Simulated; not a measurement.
# Worked sum: energy of configuration A over configuration B

We look at the energy of configuration A over configuration B. The value is E(A) − E(B).

A: a layer of C (graphite, P6₃/mmc), 74 atoms, rectangular cell of 14.79 × 12.81 Å (189.4 Å²), symmetry P2/m within 0.02 Å, 2.9 Å thick under 16 Å of vacuum, in-plane vectors held at the crystal's; planes from bottom to top: H | C72 | H; added, foreign or displaced atoms, above the top plane and below the bottom plane: two times H bound to 1 C at 1.11 Å; spin state with PBE: run without spin.

B: a layer of C (graphite, P6₃/mmc), 74 atoms, rectangular cell of 14.79 × 12.81 Å (189.4 Å²), symmetry Pmm2 within 0.02 Å, 2.0 Å thick under 17 Å of vacuum, in-plane vectors held at the crystal's; planes from bottom to top: C70 | C2 | H2, its two faces unlike (dipole correction applied); added, foreign or displaced atoms, above the top plane: 2 H on two C of the layer itself, which are lifted out of its plane and bound to the other C at 1.51 Å; spin state with PBE: run without spin.

Setting: static, neutral cells (PAW) whose structures rest at the PBE+D3(BJ) level. The program runs with its default PAW set. Other levels take these structures. The lattices are those relaxed with PBE+D3(BJ), so at other levels the solids can be strained, which adds to the spread. Larger cells are relaxed from a start prepared with the learned potential CHGNet, on a coarser mesh till forces fall under 0.03 eV/Å, which some starts already meet. The PAW files were made for PBE and serve at the other functionals too. Space groups of crystals are read within 0.01 Å. Cell A has symmetry P2/m within 0.02 Å and got no random move, so less symmetric positions, which may lie lower, weren't tried. Cell B has symmetry Pmm2 within 0.02 Å and got no random move, so less symmetric positions, which may lie lower, weren't tried.

Total energies of the cells in eV, at zero smearing width. They compare only within one column; the weights balance every element.

| cell | atoms | weight | PBE+D3(BJ) | RPBE |
|---|---|---|---|---|
| A: C(0001) layer with 2 H, one on each face | 74 | +1 | -18104.62841 | -18192.75560 |
| B: C(0001) layer with 2 H, both on one face | 74 | −1 | -18104.12748 | -18192.32125 |

PBE+D3(BJ): (-18104.62841) − (-18104.12748) = -0.501 eV.

RPBE: (-18192.75560) − (-18192.32125) = -0.434 eV.
